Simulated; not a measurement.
## (BeTe)4/(HgS)5 zinc blende (111) superlattice on BeTe (HgS held in this type, which need not be the stable form)

A (111) superlattice of 4 double layers of BeTe and 5 of HgS (both in the zinc blende type), in-plane lattice that of BeTe; the cell holds Be4Te4Hg5S5 (HgS held in this type, which need not be the stable form).

Method: PBE (plane waves to 420 eV, PAW). Spin–orbit coupling is left out; with elements this heavy it can move edges by tenths of an eV. Its k-point mesh 9×9×1, Fermi–Dirac width 0.01 eV.

```
Property                                                                                             Result
----------------------------------------------------------------------  -----------------------------------
period                                                                                              31.48 Å
in-plane lattice vector                                                                             4.005 Å
strain of bulk HgS held on this lattice, in plane and along the normal                -5.47 %, then +4.92 %
PBE gap of the superlattice over the mesh and listed points off it      closed, bands overlapping by 0.1 eV
```

```yaml
crystal:
  lattice:
    - [4.00496, 0.00000, 0.00000]
    - [-2.00248, 3.46840, 0.00000]
    - [0.00000, 0.00000, 31.47652]
  atoms:
    - { symbol: Be, position: [0.00000, 0.00000, 0.99321] }
    - { symbol: Te, position: [0.00000, 0.00000, 0.07121] }
    - { symbol: Be, position: [0.33333, 0.66667, 0.09705] }
    - { symbol: Te, position: [0.33333, 0.66667, 0.17497] }
    - { symbol: Be, position: [0.66667, 0.33333, 0.20092] }
    - { symbol: Te, position: [0.66667, 0.33333, 0.27898] }
    - { symbol: Be, position: [0.00000, 0.00000, 0.30488] }
    - { symbol: Te, position: [0.00000, 0.00000, 0.38260] }
    - { symbol: Hg, position: [0.33333, 0.66667, 0.43369] }
    - { symbol: S, position: [0.33333, 0.66667, 0.51170] }
    - { symbol: Hg, position: [0.66667, 0.33333, 0.54857] }
    - { symbol: S, position: [0.66667, 0.33333, 0.62795] }
    - { symbol: Hg, position: [0.00000, 0.00000, 0.66386] }
    - { symbol: S, position: [0.00000, 0.00000, 0.74395] }
    - { symbol: Hg, position: [0.33333, 0.66667, 0.77897] }
    - { symbol: S, position: [0.33333, 0.66667, 0.85975] }
    - { symbol: Hg, position: [0.66667, 0.33333, 0.89435] }
    - { symbol: S, position: [0.66667, 0.33333, 0.97646] }
```
